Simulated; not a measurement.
Response to strain in Cs2AgBiBr6

Take Cs2AgBiBr6 (space group Fm-3m, No. 225; a = 10.996 Å) as the base.

Strains are applied to the cell and any free atomic positions relax.

Computed with LDA/PAW, no SOC.

| case | width of the top valence band | hole mass | band gap | shortest interatomic distance | electron mass |
|---|---|---|---|---|---|
| base | 1.40 eV | 0.15 mₑ along k, 0.62 mₑ across (at X) | 0.94 eV | 2.689 Å | 0.36 mₑ along k, 0.24 mₑ across (at L) |
| isotropic strain +0.75 % | 1.33 eV | 0.16 mₑ along k, 0.64 mₑ across (at X) | 0.98 eV | 2.714 Å | 0.36 mₑ along k, 0.24 mₑ across (at L) |
| isotropic strain +1.50 % | 1.26 eV | 0.17 mₑ along k, 0.67 mₑ across (at X) | 1.01 eV | 2.739 Å | 0.36 mₑ along k, 0.24 mₑ across (at L) |
| isotropic strain +2.25 % | 1.19 eV | 0.18 mₑ along k, 0.70 mₑ across (at X) | 1.05 eV | 2.766 Å | 0.35 mₑ along k, 0.24 mₑ across (at L) |
| isotropic strain +3.00 % | 1.12 eV | 0.18 mₑ along k, 0.73 mₑ across (at X) | 1.08 eV | 2.793 Å | 0.35 mₑ along k, 0.25 mₑ across (at L) |

With Bi present, leaving out spin-orbit coupling can change the band edges. Effective masses come from finite differences of ±0.01 Å⁻¹. Along k means along the line from Γ to the band edge. Stability against distortions was not tested.
